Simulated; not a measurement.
Consider KF in the rock salt structure (space group Fm-3m, No. 225; a = 5.421 Å). Axes: x, y, z lie along the cube axes.

Method: plane-wave PAW DFT at the PBE level (unnamed code 420 eV), spin-orbit coupling left out.

Base values:

| Quantity | Value |
|---|---|
| Pressure | 0.00 GPa |
| Band gap | 5.96 eV |

Modification: compressive biaxial strain of 1.50 % in the plane normal to [001], as in epitaxy on a mismatched substrate; the out-of-plane cell vector and the atoms relax.

Task: What happens to the pressure?

Result: The pressure (mean of the normal stresses, compression positive) goes from zero to 0.74 GPa.

Task: What happens to the band gap?

Result: The band gap grows by 0.10 eV to 6.06 eV.

Whether these cells are dynamically stable was not tested.
